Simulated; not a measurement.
Consider this model of amorphous Si$_{30}$N$_{40}$. The frame is taken from the quench, at a set temperature of 300 K (mean kinetic temperature of the stretch 319 K), run with the CHGNet potential and a short-range wall. N atoms were pushed apart under 1.9 Å during the dynamics, to hinder bonds among them. The volume is set by the preparation, not predicted. It is a model cell: composition and starting density were chosen by hand, and all elements were melted together. The stretch lasted under a few ps.

```
N4Si3
1.0
    9.12290     0.00000     0.00000
    0.00000     9.12290     0.00000
    0.00000     0.00000     9.12290
Si N
30 40
Cartesian
  6.16090   7.19686   2.37255
  4.74240   5.86984   7.91340
  8.45001   0.82418   8.17019
  6.02561   8.73532   7.31141
  8.69659   8.90819   1.75400
  2.33693   4.23086   8.30939
  4.49650   2.16079   0.11203
  8.88540   5.68671   1.06808
  1.85404   3.30033   4.77829
  8.59312   3.83182   7.92994
  6.25611   3.04053   3.58947
  0.73354   0.50318   4.46541
  8.84686   6.88196   3.86462
  3.99755   5.26297   3.68067
  0.06526   3.88086   3.26949
  1.33121   8.04256   8.62100
  6.97990   5.23462   5.83355
  2.35668   6.20131   6.15073
  4.47660   8.50435   0.09651
  2.22529   1.66052   2.44584
  1.86832   1.94932   7.26516
  8.50439   6.97352   6.89702
  5.00004   7.17734   5.34110
  7.52684   2.66785   1.09669
  5.64213   4.66997   1.28633
  4.60131   0.66545   2.62441
  2.73783   7.79062   3.75138
  8.09400   2.57683   5.71770
  2.86289   6.27693   0.99737
  6.82923   0.18645   4.29895
  7.90040   2.33016   7.41755
  5.30397   6.61285   3.79223
  2.80449   4.82713   4.97834
  7.77221   3.00475   2.76191
  3.67507   1.67288   1.47597
  5.22137   7.45716   8.10346
  4.98957   0.78805   8.28243
  1.00179   0.60634   8.04352
  2.88028   7.85960   0.19016
  2.94173   6.50873   2.68454
  5.23497   8.51896   1.64542
  6.83718   5.94363   1.43874
  0.12561   7.57385   0.77265
  4.32820   5.43048   0.49618
  0.08514   5.58070   2.80614
  5.05296   4.06016   2.89677
  5.38082   5.81457   6.29472
  0.76590   0.74467   2.60897
  7.97624   6.55536   5.24740
  7.87791   0.99389   0.67587
  3.26068   2.69341   8.17769
  3.18213   0.36991   3.45265
  1.08927   7.20255   7.06186
  1.04543   7.95656   4.19347
  7.93191   5.33608   7.30915
  8.51328   3.94921   0.50908
  1.53910   5.27393   0.43715
  6.63519   3.50110   5.26183
  7.64431   8.19581   3.08856
  1.73310   3.23423   3.01833
  5.84050   8.64999   5.51855
  3.13938   5.45232   7.49605
  0.20102   3.74560   5.02075
  5.89617   3.14624   0.49241
  7.76041   8.55540   7.46390
  1.07584   3.51288   7.45675
  5.94194   1.35237   3.44410
  8.27493   0.95255   4.99894
  3.29588   7.41273   5.37079
  1.90005   1.65400   5.50814
```

Calculation: PBE, scalar-relativistic without spin-orbit coupling (plane waves to 420 eV, PAW). Sampling: the zone centre alone; Fermi-Dirac width 0.02 eV; no spin polarisation.

### Question
What static pressure (without the ions' kinetic part) does the frame have on this sampling and cutoff?

### Answer
1.28 GPa

### Question
What forces act on the atoms?

### Answer

| atom | Fx | Fy | Fz |
|---|---|---|---|
| Si1 | 0.18 | 0.43 | 0.14 |
| Si2 | -1.63 | 0.08 | -0.40 |
| Si3 | -0.83 | 0.54 | -0.08 |
| Si4 | -0.09 | 1.16 | -0.39 |
| Si5 | -0.04 | 1.88 | -0.57 |
| Si6 | -0.18 | 0.53 | 1.85 |
| Si7 | 0.60 | 0.42 | -2.99 |
| Si8 | 0.92 | -0.44 | 0.40 |
| Si9 | 0.73 | 0.73 | 0.93 |
| Si10 | 0.58 | 1.44 | 1.23 |
| Si11 | 0.33 | 0.68 | 1.57 |
| Si12 | 0.81 | 1.47 | -0.34 |
| Si13 | 0.35 | 0.57 | -0.55 |
| Si14 | -0.55 | 1.30 | -0.52 |
| Si15 | -0.13 | 0.65 | -0.36 |
| Si16 | 0.31 | 0.33 | -0.72 |
| Si17 | -1.40 | -1.33 | 0.27 |
| Si18 | 1.06 | -0.17 | 0.89 |
| Si19 | -0.42 | 0.29 | -0.17 |
| Si20 | 0.20 | -1.39 | 0.36 |
| Si21 | 0.53 | -0.38 | 0.64 |
| Si22 | 0.44 | 0.45 | -0.46 |
| Si23 | -0.54 | 0.34 | -0.04 |
| Si24 | -0.03 | -0.19 | -0.63 |
| Si25 | -0.46 | 0.35 | 0.79 |
| Si26 | -0.47 | 0.51 | -1.08 |
| Si27 | -0.96 | 2.18 | 1.18 |
| Si28 | 0.04 | -0.10 | -1.87 |
| Si29 | -0.78 | -0.39 | -0.32 |
| Si30 | 2.40 | 0.74 | 1.25 |
| N31 | 0.23 | -0.22 | -0.68 |
| N32 | 0.44 | -0.83 | -1.16 |
| N33 | -0.31 | -0.98 | -0.68 |
| N34 | -0.18 | 0.69 | 0.15 |
| N35 | 0.08 | -0.39 | 1.24 |
| N36 | 0.64 | 0.69 | 0.23 |
| N37 | 1.05 | -1.86 | 0.11 |
| N38 | 1.44 | 0.02 | 0.70 |
| N39 | -0.57 | 0.11 | 0.53 |
| N40 | 1.20 | -1.99 | 0.10 |
| N41 | 0.55 | -1.25 | 0.66 |
| N42 | 0.57 | -0.45 | -0.49 |
| N43 | -0.09 | -0.38 | -0.46 |
| N44 | 0.72 | -0.60 | -0.05 |
| N45 | -0.74 | -0.30 | 0.62 |
| N46 | -1.01 | 1.02 | 0.31 |
| N47 | 2.43 | -1.42 | -0.76 |
| N48 | -0.71 | 0.45 | -0.13 |
| N49 | -0.19 | -0.11 | 0.32 |
| N50 | 0.62 | 0.01 | 0.70 |
| N51 | -1.48 | 1.24 | -0.31 |
| N52 | -0.75 | -1.29 | 0.34 |
| N53 | -0.79 | -1.32 | -0.22 |
| N54 | -0.74 | -1.32 | 0.59 |
| N55 | -0.26 | -0.94 | 0.68 |
| N56 | -0.05 | 0.42 | -0.28 |
| N57 | 0.19 | 0.60 | 0.41 |
| N58 | 0.99 | 0.90 | -0.42 |
| N59 | -0.81 | -1.18 | -0.94 |
| N60 | 0.05 | -1.03 | -0.04 |
| N61 | 0.01 | 0.17 | 1.52 |
| N62 | 0.21 | 1.34 | -1.35 |
| N63 | -1.74 | -0.86 | -0.41 |
| N64 | 0.86 | -0.09 | 0.51 |
| N65 | -0.77 | -1.50 | -0.31 |
| N66 | 0.10 | -0.43 | -0.36 |
| N67 | -1.17 | -0.12 | -0.16 |
| N68 | -0.80 | 0.50 | -0.15 |
| N69 | 0.50 | -0.07 | -0.22 |
| N70 | -0.68 | 0.07 | -0.13 |
(forces in eV/Å)
